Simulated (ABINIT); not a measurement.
## A self-consistent single point of LiBe (P2_1/m, 4 atoms in the cell) with ABINIT

Method: PBEsol, norm-conserving pseudopotentials (PseudoDojo nc-sr-04 PBEsol standard) (plane waves; ABINIT).

Input:

```
# LiBe, PseudoDojo nc-sr-04 PBEsol standard
pp_dirpath "./"
pseudos "Li.upf, Be.upf"
acell 4.3387922849 6.8271458513 10.4466709637
rprim
         1.0000000000    0.0000000000    0.0000000000
         0.0000000000    1.0000000000    0.0000000000
        -0.0726725418    0.0000000000    0.9973558551
natom 4
ntypat 2
znucl 3 4
typat 1 1 2 2
xcart
         3.0794715307    1.7067864628    1.6134938432
         0.5001346220    5.1203593884    8.8055546086
         2.8445289863    1.7067864628    6.0031431465
         0.7350771663    5.1203593884    4.4159053053
ecut 44 Ha
occopt 7
tsmear 0.272 eV
nband 12
kptopt 1
ngkpt 11 7 5
nshiftk 1
shiftk 0 0 0
nstep 50
tolvrs 1.0e-11
prtwf 0
prtden 0
prtvol 1
enunit 1
```

Output (repeated stretches shortened):

```
 Symmetries : space group P2_1/m (# 11); Bravais mP (primitive monocl.)

 -outvars: echo values of preprocessed input variables --------
            acell      4.3387922849E+00  6.8271458513E+00  1.0446670964E+01 Bohr
             ecut      4.40000000E+01 Hartree
           enunit           1
              ixc     -116133
         kptrlatt       11    0    0      0    7    0      0    0    5
          kptrlen      4.77267151E+01
            natom           4
            nband          12
            ngfft          27      45      64
             nkpt         112
            nstep          50
             nsym           4
           ntypat           2
           occopt           7
            rprim      1.0000000000E+00  0.0000000000E+00  0.0000000000E+00
                       0.0000000000E+00  1.0000000000E+00  0.0000000000E+00
                      -7.2672541800E-02  0.0000000000E+00  9.9735585510E-01
          spgroup          11
           tolvrs      1.00000000E-11
           tsmear      9.99581651E-03 Hartree
            typat      1  1  2  2
             xred      7.3685000000E-01  2.4999999999E-01  1.5485999999E-01
                       2.6315000001E-01  7.4999999999E-01  8.4513999999E-01
                       7.5642000001E-01  2.4999999999E-01  5.7616999999E-01
                       2.4358000001E-01  7.4999999999E-01  4.2382999999E-01
            znucl        3.00000    4.00000

== DATASET  1 ==================================================================

 Real(R)+Recip(G) space primitive vectors, cartesian coordinates (Bohr,Bohr^-1):
 R(1)=  4.3387923  0.0000000  0.0000000  G(1)=  0.2304789  0.0000000  0.0167939
 R(2)=  0.0000000  6.8271459  0.0000000  G(2)=  0.0000000  0.1464741  0.0000000
 R(3)= -0.7591861  0.0000000 10.4190485  G(3)=  0.0000000  0.0000000  0.0959781
 Unit cell volume ucvol=  3.0862855E+02 bohr^3
 Angles (23,13,12)=  9.00000000E+01  9.41675037E+01  9.00000000E+01 degrees

 getcut: wavevector=  0.0000  0.0000  0.0000  ngfft=  27  45  64
         ecut(hartree)=     44.000   => boxcut(ratio)=   2.00692

12 -116133 1 -1 1944                          pspcod,pspxc,lmax,lloc,mmax
     nproj     2     2

12 -116133 1 -1 1358                          pspcod,pspxc,lmax,lloc,mmax
     nproj     2     2

   1.81202827E+02                                ecore*ucvol(ha*bohr**3)

 newkpt: prtvol=0 or 1, do not print more k-points.
_setup2: Arith. and geom. avg. npw (full set) are    4302.626    4302.603

--- !BeginCycle
solver: {iscf: 7, nstep: 50, nline: 4, wfoptalg: 0, }
tolerances: {tolvrs: 1.00E-11, }
...

     iter   Etot(hartree)      deltaE(h)  residm     vres2
 ETOT  1  -41.970494012045    -4.197E+01 1.751E-01 4.238E+02
 ETOT  2  -42.050282916065    -7.979E-02 1.231E-02 6.504E+00
 ETOT  3  -42.050542590099    -2.597E-04 2.086E-03 4.771E-02
 ETOT  4  -42.050544330443    -1.740E-06 1.969E-04 4.513E-04
 ETOT  5  -42.050544358008    -2.757E-08 8.191E-05 1.404E-05
 ETOT  6  -42.050544358826    -8.175E-10 2.003E-05 1.058E-07
 ETOT  7  -42.050544358832    -5.855E-12 1.426E-05 6.368E-10
 ETOT  8  -42.050544358832     1.421E-14 3.318E-06 1.130E-11
 ETOT  9  -42.050544358832    -2.984E-13 2.393E-06 1.233E-13

 At SCF step    9       vres2   =  1.23E-13 < tolvrs=  1.00E-11 =>converged.

 Cartesian components of stress tensor (hartree/bohr^3)
  sigma(1 1)=  2.70641803E-05  sigma(3 2)=  0.00000000E+00
  sigma(2 2)=  1.11441665E-05  sigma(3 1)= -1.01049188E-05
  sigma(3 3)=  7.02901378E-06  sigma(2 1)=  0.00000000E+00

 ----iterations are completed or convergence reached----

 reduced coordinates (array xred) for    4 atoms
       0.736850000003      0.249999999993      0.154859999993
       0.263150000013      0.749999999993      0.845139999992
       0.756420000009      0.249999999993      0.576169999994
       0.243580000007      0.749999999993      0.423829999991
 cartesian forces (eV/Angstrom) at end:
    1      0.00282193217258    -0.00000000000000     0.01071194360837
    2     -0.00282193217258    -0.00000000000000    -0.01071194360837
    3     -0.00009954881070    -0.00000000000000     0.01296078956880
    4      0.00009954881070    -0.00000000000000    -0.01296078956880
 frms,max,avg= 6.9606156E-03 1.2960790E-02   0.000E+00  0.000E+00  0.000E+00 e/A
 length scales=  4.338792284900  6.827145851300 10.446670963700 bohr
              =  2.295989989975  3.612769984228  5.528140179629 angstroms
 Fermi (or HOMO) energy (eV) =   2.88068   Average Vxc (eV)=  -9.06674
 Eigenvalues (   eV  ) for nkpt= 112  k points:
 kpt#   1, nband= 12, wtk=  0.00260, kpt=  0.0000  0.0000  0.0000 (reduced coord)
 -95.87871  -95.86706  -42.64544  -42.60007   -4.63308   -0.13301    0.75787    2.16315
   7.28042    8.58806    8.85293    9.62161
 prteigrs : prtvol=0 or 1, do not print more k-points.

--- !EnergyTerms
comment             : Components of total free energy in Hartree
kinetic             :  2.77441540012195E+01
hartree             :  8.84810855014556E+00
xc                  : -8.01222729662397E+00
Ewald energy        : -1.57948274349488E+01
psp_core            :  5.87122698968352E-01
local_psp           : -2.59933899097583E+01
non_local_psp       : -2.94280996368179E+01
internal            : -4.20491590278155E+01
'-kT*entropy'       : -1.38533101641472E-03
total_energy        : -4.20505443588319E+01
total_energy_eV     : -1.14425350407013E+03
band_energy         : -2.03761111575133E+01
...

-Cartesian components of stress tensor (GPa)         [Pressure= -4.4364E-01 GPa]
- sigma(1 1)=  7.96255540E-01  sigma(3 2)=  0.00000000E+00
- sigma(2 2)=  3.27872642E-01  sigma(3 1)= -2.97296925E-01
- sigma(3 3)=  2.06800690E-01  sigma(2 1)=  0.00000000E+00

 Calculation completed.
```

The run converged in 9 iterations.

The starting cell comes from a database of computed structures (which also holds hypothetical and non-ambient phases and stackings), without a prior relaxation at this level.

Cost on one core of a shared machine: roughly 80 s.
